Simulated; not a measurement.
Start of a relaxation of Cu-slab on hBN (a run towards one local minimum of the spacing) (the planes next to the gap being B/N below and Cu above; layers strained to one cell):

```yaml
crystal:
  lattice:
    - [2.50882, 0.00000, 0.00000]
    - [-1.25441, 2.17270, 0.00000]
    - [0.00000, 0.00000, 27.28300]
  atoms:
    - { symbol: B, position: [0.33333, 0.66667, 0.34820] }
    - { symbol: N, position: [0.66667, 0.33333, 0.34820] }
    - { symbol: Cu, position: [0.33333, 0.66667, 0.42517] }
    - { symbol: Cu, position: [0.00000, 0.00000, 0.50072] }
    - { symbol: Cu, position: [0.66667, 0.33333, 0.57627] }
    - { symbol: Cu, position: [0.33333, 0.66667, 0.65181] }
```

These are PBE+D3(BJ) (plane waves to 420 eV, PAW) values and carry that method's errors. No spin–orbit coupling. Its k-point mesh 21×21×1, Fermi–Dirac width 0.05 eV. A dipole correction is on.

Held fixed: the whole cell; x and y of atoms 5, 6 are held; free forces relaxed under 0.012 eV/Å.

Problem. What does it relax into, and how much energy is released?

Solution. The energy falls by 0.655 eV, and the end has space group P3m1, which the start had and the run cannot lower; the largest move of an atom within the cell is 0.779 Å (N2).

```yaml
crystal:
  lattice:
    - [2.50882, 0.00000, 0.00000]
    - [-1.25441, 2.17270, 0.00000]
    - [0.00000, 0.00000, 27.28300]
  atoms:
    - { symbol: B, position: [0.33333, 0.66667, 0.32000] }
    - { symbol: N, position: [0.66667, 0.33333, 0.31966] }
    - { symbol: Cu, position: [0.33333, 0.66667, 0.43854] }
    - { symbol: Cu, position: [0.00000, 0.00000, 0.51480] }
    - { symbol: Cu, position: [0.66667, 0.33333, 0.59043] }
    - { symbol: Cu, position: [0.33333, 0.66667, 0.66694] }
```
